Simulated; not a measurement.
# GaAs, element substitutions

The reference is GaAs in the zinc blende structure (space group F-43m, No. 216; a = 5.659 Å).

Each row replaces one element on all its sites; cell and atoms are relaxed.

Levels (PAW): PBEsol (420 eV, no spin-orbit coupling); r2SCAN (500 eV, without spin-orbit coupling).

Band gaps by level, all at the geometries relaxed with PBEsol:

```
case      PBEsol   r2SCAN
-------  -------  -------
base     0.42 eV  0.99 eV
Ga → Te     zero     zero
Ga → Nb     zero     zero
As → P   1.45 eV      [?]
```

Problem. Some entries are withheld; estimate them.

Solution. 
- As → P, r2SCAN: 1.83 eV

Single points use the geometry relaxed with PBEsol. No phonon test of stability was made. As relaxed here, TeAs and NbAs are hypothetical phases, not in the database extracts checked. The final runs are not spin-polarised. An odd electron count without spin: TeAs. NbAs has a high density of states at the Fermi level and may be magnetic at this level.
